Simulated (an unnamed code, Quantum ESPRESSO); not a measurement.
A Quantum ESPRESSO input for a self-consistent single point of MgInCu4 (F-43m, 6 atoms in the cell) (DFT, PBEsol, plane waves, GBRV 1.5 ultrasoft (PBESOL) pseudopotentials):

```fortran
&CONTROL
  calculation = 'scf'
  prefix = 'pwscf'
  outdir = './tmp'
  pseudo_dir = './'
  tprnfor = .true.
  tstress = .true.
/
&SYSTEM
  ibrav = 0
  nat = 6
  ntyp = 3
  ecutwfc = 50
  ecutrho = 400
  occupations = 'smearing'
  smearing = 'gaussian'
  degauss = 0.0073499
/
&ELECTRONS
  conv_thr = 1.0e-11
/
ATOMIC_SPECIES
Mg    24.3050  mg_pbesol_v1.4.uspp.F.UPF
In   114.8180  in_pbesol_v1.4.uspp.F.UPF
Cu    63.5460  cu_pbesol_v1.2.uspp.F.UPF
CELL_PARAMETERS {bohr}
   0.0000000000     6.5047529052     6.5047529052
   6.5047529052     0.0000000000     6.5047529052
   6.5047529052     6.5047529052     0.0000000000
ATOMIC_POSITIONS {crystal}
Mg    0.0000000000    0.0000000000    0.0000000000
In    0.2500000000    0.2500000000    0.2500000000
Cu    0.6252300000    0.1243100000    0.6252300000
Cu    0.6252300000    0.6252300000    0.6252300000
Cu    0.1243100000    0.6252300000    0.6252300000
Cu    0.6252300000    0.6252300000    0.1243100000
K_POINTS {automatic}
9 9 9  0 0 0
```

Give the unnamed-code input for the same structure, mesh, smearing and functional.

One input that does it (others would too):

Unnamed-code input:
```yaml
crystal:
  lattice:
    - [0.000000, 3.442167, 3.442167]
    - [3.442167, 0.000000, 3.442167]
    - [3.442167, 3.442167, 0.000000]
  atoms:
    - { symbol: Mg, position: [0.000000, 0.000000, 0.000000] }
    - { symbol: In, position: [0.250000, 0.250000, 0.250000] }
    - { symbol: Cu, position: [0.625230, 0.124310, 0.625230] }
    - { symbol: Cu, position: [0.625230, 0.625230, 0.625230] }
    - { symbol: Cu, position: [0.124310, 0.625230, 0.625230] }
    - { symbol: Cu, position: [0.625230, 0.625230, 0.124310] }
kpoints:
  mp_grid:
    grid: [9, 9, 9]
hamiltonian:
  xc: pbesol
  pseudopotentials:
    paw: { folder: ./paw }
    kind: paw
scf:
  occupations:
    method: gaussian
    width: 0.0073 Ry
output:
  forces: true
  eigenvalues: true
  stress: true
```

Basis settings and potentials, where a program has them, do not carry over. This input uses DFT, PBEsol, plane waves, PAW files made with PBE. The width in Ry is rounded to four decimals. Both were run: pressure 3.24 GPa in Quantum ESPRESSO and 3.81 in the unnamed code; largest force 0.001 eV/Å in Quantum ESPRESSO and 0.000 in the unnamed code. The unnamed code's pressure is the one without its finite-basis correction.

On Quantum ESPRESSO: the starting cell comes from a database of computed structures (which also holds hypothetical and non-ambient phases and stackings), without a prior relaxation at this level. Its lattice was rescaled by a random factor within 2.5 % of one. For this run, on top of that: lattice scaled by 0.98. Spin polarisation is off. With a pressure of about 3 GPa the cell is away from its equilibrium volume at this level.

On the unnamed code: the starting cell comes from a database of computed structures (which also holds hypothetical and non-ambient phases and stackings), without a prior relaxation at this level. Its lattice was rescaled by a random factor within 2.5 % of one. For this run, on top of that: lattice scaled by 0.98. Spin polarisation is off. With a pressure of about 4 GPa the cell is away from its equilibrium volume at this level.
